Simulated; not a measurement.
Base system: TaO$_{2}$ in the CdI2 type structure (space group P-3m1, No. 164; a = 3.029 Å, c = 4.768 Å; a hypothetical phase, not in the database extracts checked; layered, stacked along the Cartesian z axis).

(Cell as relaxed with PBE-D3(BJ).)

Levels (PAW): PBE-D3(BJ) (420 eV, without spin-orbit coupling); PBEsol-D3(BJ) (420 eV, without spin-orbit coupling).

Each level relaxes its own structure.

```
base                 PBE-D3(BJ)  PBEsol-D3(BJ)
-------------------  ----------  -------------
volume per atom        12.63 Å³       12.03 Å³
lattice parameter a     3.029 Å        2.997 Å
band gap                   zero           zero
```

The change: the layers are restacked (two layers a cell, second turned by 180° and not shifted, start P6_3/mmc; a/√3 is a third of the long diagonal of a hexagonal layer's cell, and shifts in brackets are in units of the in-plane vectors) and relaxed.

```tsv
quantity	PBE-D3(BJ)	PBEsol-D3(BJ)
energy relative to the base (σ→0) (to 0.01 eV only: unlike meshes or grids)	+0.02 eV/atom	+0.02 eV/atom
volume per atom	13.59 Å³	13.05 Å³
```

PBE-D3(BJ)'s volume per atom lies 0.54 Å³ above PBEsol-D3(BJ)'s (4.2 %); the two agree on the energy relative to the base. Neither level is exact; PBEsol-D3(BJ) is the comparison here, not a measurement.

Whether these cells are dynamically stable was not tested. No Hubbard U is applied, and correlation can decide whether such a compound is a metal. The final runs are not spin-polarised. An odd electron count without spin: TaO2.
